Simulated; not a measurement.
```
CELL_PARAMETERS angstrom
      2.97569     0.00000     0.00000
      1.48784     2.57702     0.00000
      1.48784    -0.85901     4.75729
ATOMIC_POSITIONS crystal
  Be 0.70872 0.14564 0.43692
  Be 0.63583 0.68208 0.04625
  Be 0.17871 0.91065 0.73194
  N  0.40902 0.79549 0.38647
  N  0.42390 0.28805 0.86415
```

No spin polarisation.

A single point on Be3N2 with a change (biaxial strain +4.96 %, plane normal [001], relaxed out of plane), its geometry relaxed with PBEsol.

Method: plane-wave PAW DFT at the r2SCAN level (unnamed code 500 eV), no spin-orbit coupling. Settings: 13×13×13 k-points, 0.05 eV Fermi–Dirac smearing.

**Question.** Predict the width of the top valence band and gap character.

**Answer.** 
```json
{
  "width_of_the_top_valence_band": "1.98 eV",
  "gap_character": "indirect, Γ → F"
}
```

Single points use the geometry relaxed with PBEsol. Stability against distortions was not tested. The cell was made from Be3N2 (space group R3m, No. 160; a cell from a computed database, its experimental status unchecked) by this change: biaxial strain +4.96 %, plane normal [001], relaxed out of plane.
